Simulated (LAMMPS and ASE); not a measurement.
Interatomic potentials scored against PBE on 6 thermal frames of CSi3 melt or glass, 64 atoms, from CHGNet MD at 2340 K and 0 GPa (started from the melt; by its diffusion the run was liquid).

Reference: DFT, PBE, plane waves, the unnamed code's default PAW set, run with the unnamed code at one k-point, whose own sampling error enters the misses (most for metals); rms force 1.51 eV/Å, static pressure 0.2 GPa, which carries the basis error of a finite cutoff. Potentials ran in LAMMPS and ASE. The frames were drawn by MD with CHGNet 0.3.0, so they lie where that potential goes, which can favour it. The MPtrj networks were trained on PBE and PBE+U, and their training set holds relaxations of crystals. Potentials trained on another functional, or fitted to measurement, also carry the gap between that and the reference. The Vashishta and MEAM files were made for the compound SiC, where silicon's neighbours are carbon. In a silicon-rich melt atoms of one kind can also meet, Si with Si or C with C, which is far outside that domain. Their huge misses here don't show how they do on SiC itself, nor which contacts are to blame.

- SiC.edip: classical MD, LAMMPS pair style edip/multi, file SiC.edip
- SiC.vashishta: classical MD, LAMMPS pair style vashishta, file SiC.vashishta
- SiC_Erhart-Albe.tersoff: classical MD, LAMMPS pair style tersoff, file SiC_Erhart-Albe.tersoff
- SevenNet-l3i5: SevenNet-l3i5, trained on MPtrj
- SiC_1994.tersoff: classical MD, LAMMPS pair style tersoff, file SiC_1994.tersoff
- CHGNet r2SCAN: CHGNet transfer-learned on r2SCAN data
- CHGNet 0.3.0: CHGNet 0.3.0, trained on MPtrj (PBE and PBE+U)
- MEAM SiC.meam: classical MD, LAMMPS pair style meam, file SiC.meam
- SiC.gw: classical MD, LAMMPS pair style gw, file SiC.gw
- SevenNet-0: SevenNet-0, trained on MPtrj
- SiCGe.tersoff-Si(D)-C: classical MD, LAMMPS pair style tersoff, file SiCGe.tersoff (SiCGe.tersoff-Si(D)-C)

```
potential                force RMSE (eV/Å)  RMSE over rms force  force correlation  relative energy RMSE (meV/atom)  static pressure miss (GPa)
-----------------------  -----------------  -------------------  -----------------  -------------------------------  --------------------------
SevenNet-l3i5                         0.45                 0.30               0.96                               12                        -2.0
SevenNet-0                            0.47                 0.31               0.95                              5.8                        -2.2
CHGNet 0.3.0                          0.54                 0.36               0.93                              9.1                        -1.8
CHGNet r2SCAN                         0.72                 0.48               0.88                               13                        -4.7
SiC_Erhart-Albe.tersoff                2.8                 1.82               0.74                               42                       +12.4
SiC_1994.tersoff                       3.1                 2.02               0.73                               34                       +10.0
SiC.edip                               3.1                 2.05               0.56                               61                        +7.9
SiCGe.tersoff-Si(D)-C                  3.2                 2.09               0.70                               37                       +11.4
SiC.gw                                 3.8                 2.49               0.39                              120                       -12.7
SiC.vashishta                           40                26.67               0.20                              550                       +87.5
MEAM SiC.meam                           62                41.24               0.47                              830                       +94.9
```
